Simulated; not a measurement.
Registries of GaN-ML on TaS2 (TaS2 trigonal-prismatic (1H); GaN-ML a predicted or substrate-bound sheet, here free; layers strained to one cell); energies are over the lowest registry tried, which need not be among these:

A. parallel, no shift; facing N atop S
B. parallel, shifted by (1/3,2/3); facing Ga atop S
C. antiparallel, no shift; facing Ga atop S
D. antiparallel, shifted by (2/3,1/3); facing atoms over hollows or bridges

Levels used, each named beside its values: PBE+D3(BJ) (plane waves to 420 eV, PAW); PBE (plane waves to 420 eV, PAW); r2SCAN (plane waves to 500 eV, PAW). Geometries and values that name no level are of the first. Spin–orbit coupling is left out; the runs are not spin-polarised. A dipole correction is on.

Q: Order them by energy over the lowest registry, lowest first.

A: B (0.0 meV/Å²), C (3.5 meV/Å²), D (6.9 meV/Å²), A (16.2 meV/Å²)
